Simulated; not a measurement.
Consider MgTe in the zinc blende structure (space group F-43m, No. 216).

```xyz
2
Lattice="0.0000 3.2544 3.2544 3.2544 0.0000 3.2544 3.2544 3.2544 0.0000" Properties=species:S:1:pos:R:3 pbc="T T T"
Mg     0.0000     0.0000     0.0000
Te     1.6272     1.6272     1.6272
```

Calculations: Kohn–Sham DFT with the PBE functional, run with PAW and 420 eV plane waves, no SOC, earlier PAW set.

One change was made to it. Results:

The density shrinks by 0.38 g/cm³ to 3.28 g/cm³; the band gap changes from 2.33 eV to zero; the shortest interatomic distance grows by 0.047 Å to 2.865 Å.

What was done to the base?
A. Te → Sn
B. Te → Rh
C. Te → Cu

A, Te → Sn. For comparison, the density in the other runs: Te → Cu gives 2.83 g/cm³; Te → Rh gives 4.45 g/cm³.

With Te present, leaving out spin-orbit coupling can change the band edges. Stability against distortions was not tested. As relaxed here, MgSn, MgCu and MgRh are hypothetical phases, not in the database extracts checked. All final runs are without spin polarisation. MgRh has a high density of states at the Fermi level and may be magnetic at this level.
